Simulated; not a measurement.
Starting structure for a constructed model of the (111)A surface of zinc-blende ZnS, Zn-terminated, 2x2 In adatom at H3 (bottom of the slab: 2 H on 4 bottom sites).

```
CELL_PARAMETERS angstrom
      7.69839     0.00000     0.00000
     -3.84919     6.66700     0.00000
      0.00000     0.00000    29.50000
ATOMIC_POSITIONS crystal
  S  0.00000 0.00000 0.32378
  S  0.50000 0.00000 0.32378
  S  0.00000 0.50000 0.32378
  S  0.50000 0.50000 0.32378
  Zn 0.33333 0.16667 0.35041
  Zn 0.83333 0.16667 0.35041
  Zn 0.33333 0.66667 0.35041
  Zn 0.83333 0.66667 0.35041
  S  0.33333 0.16667 0.43032
  S  0.83333 0.16667 0.43032
  S  0.33333 0.66667 0.43032
  S  0.83333 0.66667 0.43032
  Zn 0.16667 0.33333 0.45695
  Zn 0.66667 0.33333 0.45695
  Zn 0.16667 0.83333 0.45695
  Zn 0.66667 0.83333 0.45695
  S  0.16667 0.33333 0.53685
  S  0.66667 0.33333 0.53685
  S  0.16667 0.83333 0.53685
  S  0.66667 0.83333 0.53685
  Zn 0.00000 0.00000 0.56349
  Zn 0.50000 0.00000 0.56349
  Zn 0.00000 0.50000 0.56349
  Zn 0.50000 0.50000 0.56349
  S  0.00000 0.00000 0.64339
  S  0.50000 0.00000 0.64339
  S  0.00000 0.50000 0.64339
  S  0.50000 0.50000 0.64339
  Zn 0.33333 0.16667 0.67003
  Zn 0.83333 0.16667 0.67003
  Zn 0.33333 0.66667 0.67003
  Zn 0.83333 0.66667 0.67003
  H  0.00000 0.00000 0.27564
  H  0.50000 0.50000 0.27564
  In 0.16667 0.33333 0.72436
```

Level of theory: PBE (plane waves to 420 eV, PAW).

Model: 35-atom slab, 13.2 Å thick at the start with caps and adatoms (thin: gaps and levels are the slab's own), 3x3x1 mesh, Fermi-Dirac 0.025 eV, dipole correction, 8 atoms held, the rest relaxed; held to the start's symmetry, so lower structures may exist; spin-polarised, no spin-orbit, no U. Held atoms (counted from 1): 9, 10, 11, 12, 13, 14, 15, 16.

Which atoms move most when this structure relaxes, how far, and what energy is gained?

the energy falls by 1.44 eV. The run ends with a moment of 1.0 μB a cell. In PBE it lies 0.01 eV a 1x1 cell over the lowest computed structure of the same composition (2x2 In adatom at T4). Moves over a fifth of the largest (Å, atoms counted from 1):

```tsv
atom	Δx	Δy	Δz
Zn32	0.04	-0.02	-0.61
In35	-0.26	0.15	0.25
Zn30	-0.11	-0.04	0.34
Zn31	-0.02	0.11	0.34
H33	0.05	-0.03	0.26
H34	0.05	-0.03	0.26
Zn6	-0.19	0.11	-0.01
Zn7	-0.19	0.11	-0.01
S1	-0.01	0.01	0.20
S4	-0.01	0.01	0.20
Zn5	0.17	-0.10	0.01
Zn8	0.17	-0.10	0.01
S26	-0.07	0.04	0.17
S2	0.02	-0.01	-0.17
S3	0.02	-0.01	-0.17
Zn29	-0.11	0.06	0.00
```

Path of the relaxation:

| step | E − E_final (eV) |
|---|---|
| 1 | 1.440 |
| 3 | 0.284 |
| 5 | 0.110 |
| 7 | 0.097 |
| 8 | 0.090 |
| 10 | 0.026 |
| 12 | 0.001 |
| 14 | 0.000 |
